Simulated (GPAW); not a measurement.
# A short convergence ladder for WSi2 (I4/mmm, 3 atoms in the cell)

```xyz
3
Lattice="-1.6002 1.6002 3.9033 1.6002 -1.6002 3.9033 1.6002 1.6002 -3.9033" Properties=species:S:1:pos:R:3 pbc="T T T"
Si     0.0000     0.0000     5.1913
Si     0.0000     0.0000     2.6152
W      0.0000     0.0000     0.0000
```

Base method: PBE, GPAW PAW datasets PBE (gpaw-data 1.0.1) (plane waves; GPAW).

Base settings: mode = pw; ecut = 550 eV; xc = PBE; kpts = 7 7 7; mesh shift (steps) = 0 0 0; occupations.name = methfessel-paxton; occupations.width = 0.1 eV; occupations.order = 0; nbands = -11; symmetry.symmorphic = false.

Core times come from one kind of shared machine, to one figure; runs under 30 s give none.

**The force threshold of a relaxation**

On WSi2 (I4mm, 3 atoms in the cell): one atom moved by 0.15 angstrom.

In this ladder: convergence.density = 1e-05 e/electron; optimizer = BFGS.

The mesh stays at the base's, so the ladder's end is converged at best in this setting alone.

Only quantities that move along the ladder and can be compared are tabulated.

```csv
fmax,free energy less the last step's (meV/atom),largest force left (eV/Å),relaxation steps,core time / last (rough)
0.2 eV/Å,0.16,0.1171,2,0.6
0.1 eV/Å,0.06,0.0677,3,0.6
0.05 eV/Å,0.00,0.0204,4,0.8
0.03 eV/Å,0.00,0.0204,4,0.8
0.02 eV/Å,0.00,0.0032,5,0.8
0.01 eV/Å,0.00,0.0032,5,0.8
0.005 eV/Å,0.00,0.0032,5,0.8
0.002 eV/Å,0.00,0.0018,8,0.9
0.001 eV/Å,0.00,0.0007,10,1
```

Coarsest fmax that holds the largest force left within 0.005 eV/Å of the last step, with all finer ones: 0.02 eV/Å; the step before is off by 0.020 eV/Å.

Coarsest fmax that holds the free energy within 0.1 meV/atom of the last step, with all finer ones: 0.1 eV/Å; the step before is off by 0.16 meV/atom.

On the base run: the starting cell has typed, rounded lattice constants, without a prior relaxation at this level. Its lattice was rescaled by up to half a per cent. Spin polarisation is off. In the base run, with a pressure of about 7 GPa the cell is away from its equilibrium volume at this level.
